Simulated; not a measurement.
Mo, response to strain

Start from Mo in the bcc (W type) structure (space group Im-3m, No. 229; a = 3.161 Å; relaxed with 0.1 eV smearing). Axes: x, y, z lie along the cube axes.

Strains are applied to the cell and any free atomic positions relax.

All numbers come from DFT with PBE, PAW potentials and a 420 eV plane-wave cutoff, no spin-orbit coupling.

Candidates:
(a) tensor shear ε_xy = +2.00 %
(b) tensor shear ε_xy = +1.43 %
(c) tensor shear ε_xy = +0.29 %

Notes on the quantities. energy relative to the base: free energy F.

**Question.** Order them by energy relative to the base, lowest first.

**Answer.** (c) tensor shear ε_xy = +0.29 % (+0.2 meV/atom), (b) tensor shear ε_xy = +1.43 % (+4.0 meV/atom), (a) tensor shear ε_xy = +2.00 % (+7.8 meV/atom)

Whether these cells are dynamically stable was not tested. The final runs are not spin-polarised.
